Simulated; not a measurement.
A15 Cr3Si was calculated with PBE (PAW).

Input:

Input:
```yaml
crystal:
  lattice:
    - [-4.556, 0.0, 0.0]
    - [0.0, -4.556, 0.0]
    - [0.0, 0.0, -4.556]
  atoms:
    - { symbol: Cr, position: [0.25, 0.0, 0.5] }
    - { symbol: Cr, position: [0.5, 0.25, 0.0] }
    - { symbol: Cr, position: [0.5, 0.75, 0.0] }
    - { symbol: Cr, position: [0.75, 0.0, 0.5] }
    - { symbol: Cr, position: [0.0, 0.5, 0.75] }
    - { symbol: Cr, position: [0.0, 0.5, 0.25] }
    - { symbol: Si, position: [0.5, 0.5, 0.5] }
    - { symbol: Si, position: [0.0, 0.0, 0.0] }
basis:
  ecutwfc: 520
  ecutrho_ratio: 4
  xc_grid: 2
kpoints:
  mp_grid: { grid: [12, 12, 12] }
hamiltonian:
  xc: pbe
  dispersion: none
  pseudopotentials: { kind: paw }
scf:
  occupations: { method: fermi_dirac, width: 0.05 }
  convergence: { dr2_threshold: 0.0000000008 }
output:
  forces: true
  stress: true
  eigenvalues: true
```

How many irreducible k-points, plane waves at Γ does the program set up, and what pressure does the run end with?

84 irreducible k-points, 2517 plane waves at Γ; P = -6.65 GPa, so the cell is stretched on average and its volume would shrink at this level.

Excerpt of the program's output:

```
Crystal: 8 atoms, lattice volume = 94.570 Å³
Basis set: ecut = 520 eV, 2517 PW (Γ), exchange–correlation on 72×72×72 points (8 copies of the dense FFT grid, shifted against one another)
Bands: 56, of which v1, the nominal top of the filled ones, is band 46 counted from 1 (45 counted from 0)
Symmetry: 48 space group operations
Space group: Pm-3n (ITA 223), of the structure as read, at distance tolerance 4.6e-5 Å
k-points: 84 of 1728
Functional: x = pbe(κ = 0.804, μ = 0.2195149727645171), c = pbe(β = 0.06672455060314922)
SCF iter   1: F=—  HF=-21540.811553 eV  |F-HF|=—  |Δ(HF+E_count)|=         —  Δρ=5.65e-3  dr2=1.01e-2
SCF iter   2: F=—  HF=-21540.810929 eV  |F-HF|=—  |Δ(HF+E_count)|=   6.24e-4  Δρ=2.83e-3  dr2=2.56e-3
  ...
SCF iter   7: F=—  HF=-21540.811163 eV  |F-HF|=—  |Δ(HF+E_count)|=   1.03e-8  Δρ=2.39e-6  dr2=4.04e-9
SCF iter   8: F=-21540.811163 eV  HF=-21540.811163 eV  |F-HF|=5.02e-10  |Δ(HF+E_count)|=  4.77e-10  Δρ=9.36e-7  dr2=6.43e-10
SCF 1 converged in 8 iterations: F = -21540.811163 eV  dr2 = 6.43e-10
SCF converged after 8 iterations
Free energy (F): -21540.811163 eV
Internal energy: -21540.762786 eV  (E = F + TS)
E sigma→0 (E₀):  -21540.786974 eV
Fermi energy:    17.526664 eV
--- Forces (eV/Å), atoms counted from 1 ---
  atom   1  Cr     0.00000000    -0.00000000     0.00000000
  atom   2  Cr    -0.00000000     0.00000000     0.00000000
  atom   3  Cr     0.00000000    -0.00000000     0.00000000
  atom   4  Cr    -0.00000000     0.00000000     0.00000000
  atom   5  Cr    -0.00000000     0.00000000     0.00000000
  atom   6  Cr    -0.00000000     0.00000000    -0.00000000
  atom   7  Si     0.00000000    -0.00000000     0.00000000
  atom   8  Si     0.00000000    -0.00000000     0.00000000
--- Stress (GPa, compression-positive) ---
       -6.645708       0.000000       0.000000
        0.000000      -6.645708       0.000000
       -0.000000       0.000000      -6.645708
  P = ⅓ Tr σ = -6.6457 GPa (-66.457 kbar)
```

Note: cell and atoms aren't relaxed at this level (pressure -6.6 GPa).

Cost on a shared machine: around 30 core-seconds (rough).

The program is a quantum-chemistry and plane-wave code.
